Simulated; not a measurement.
## Cost against accuracy: basis.ecutwfc for SiRu (P2_13, 8 atoms in the cell)

Cell: a = 4.7486 Å, b = 4.7486 Å, c = 4.7486 Å, α = 90.00°, β = 90.00°, γ = 90.00°.

Computed with PBE (plane waves, PAW).

Base settings: basis.ecutwfc = 420 eV; kpoints.mp_grid.grid = 7 7 7; hamiltonian.xc = pbe; hamiltonian.pseudopotentials = {kind: paw} (the program's default PAW files); scf.occupations.method = fermi_dirac; scf.occupations.width = 0.05 eV.

Misses are taken against the tightest run, 840 eV, which need not be fully converged itself. The energy is the free energy per atom.

The count of work is k-points × plane waves × bands × iterations; it is no time, and leaves out set-up, grids and terms that scale otherwise. 

The program's pressure holds its estimate of the finite-basis (Pulay) stress, which hides part of the cutoff error; the uncorrected pressure shows it.

The starting cell comes from a database of computed structures (which also holds hypothetical and non-ambient phases and stackings), without a prior relaxation at this level. Its lattice was rescaled by a random factor within 2.5 % of one. Spin polarisation is off. The program's pressure includes its estimate of the finite-basis (Pulay) stress.

The runs (basis.ecutwfc): 170 eV | 210 eV | 250 eV | 295 eV | 335 eV | 380 eV | 420 eV | 485 eV | 545 eV | 630 eV | 735 eV | 840 eV.

Problem. Which is the coarsest setting among those run that, with all tighter ones, holds the energy within 5 meV/atom of the reference, and what does it save?

Solution. 380 eV, off by 2.9 meV/atom; it needs 0.30 of the reference's count of work.

Problem. Which is the coarsest setting among those run that, with all tighter ones, holds the energy within 2 meV/atom of the reference, and what does it save?

Solution. 420 eV, off by 1.7 meV/atom; it needs 0.36 of the reference's count of work.

Problem. What does the step from 250 eV to 420 eV buy?

Solution. It takes the miss in the energy from 740 to 1.7 meV/atom, for 2.2 times the count of work.

| basis.ecutwfc | energy less reference (meV/atom) | pressure less reference (GPa) | largest difference in the force on any atom (eV/Å) | uncorrected pressure less reference (GPa) | count of work / reference |
|---|---|---|---|---|---|
| 170 eV | 12662.42 | -3.31 | 0.940 | -550.44 | 0.12 |
| 210 eV | 3216.11 | 1.06 | 0.379 | -187.34 | 0.15 |
| 250 eV | 738.43 | 0.38 | 0.070 | -56.58 | 0.16 |
| 295 eV | 117.20 | -0.11 | 0.026 | -12.25 | 0.21 |
| 335 eV | 17.85 | 0.08 | 0.013 | -2.27 | 0.26 |
| 380 eV | 2.87 | 0.04 | 0.002 | -0.15 | 0.30 |
| 420 eV | 1.74 | 0.03 | 0.001 | -0.03 | 0.36 |
| 485 eV | 0.66 | 0.01 | 0.000 | -0.03 | 0.43 |
| 545 eV | 0.23 | 0.01 | 0.000 | 0.00 | 0.52 |
| 630 eV | 0.12 | 0.00 | 0.000 | 0.00 | 0.66 |
| 735 eV | 0.05 | 0.00 | 0.000 | 0.00 | 0.84 |
| 840 eV | 0.00 | 0.00 | 0.000 | 0.00 | 1.0 |

Keys are those of the program.
